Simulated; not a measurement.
## O on the 1x1 (110) surface of bcc Mo, one in a 1x1 cell, started at the site 'bridge Mo-Mo (span 3.2 Å)'

Calculation: PBE (plane waves to 420 eV, PAW).

Set-up: 5 atoms, 6.5 Å thick at the start under the adsorbate (thin: gaps and levels are the slab's own); mesh 12x12x1; 0.1 eV smearing; dipole correction on; 2 atoms held, the rest relaxed; symmetry of the start imposed; no spin, no spin-orbit, no U, no dispersion correction. At the end it is bonded to 4 Mo. In PBE this state lies 0.69 eV over the lowest of the starts that converged ('hollow Mo-Mo-Mo').

The adsorption energy against ½ O2(g) is -3.01 eV and the work function of the top face is 5.87 eV. The change of the work function comes out as 1.28 eV. The change of the step from the bottom to the top vacuum level, against the clean slab comes out as 1.40 eV. The energy released by relaxation is 1.40 eV and the height of the binding atom over the mean of the host atoms within 0.3 Å of the top one comes out as 2.157 bohr. The nearest host atoms of the binding atom is Mo at 1.95 Å, Mo at 3.44 Å, Mo at 5.91 Å and the largest move of a host atom is 0.15 Å. The cost comes out as about 100 core-seconds (a rough figure).

A negative adsorption energy means that the adsorbate is more stable on the surface than in its reference.
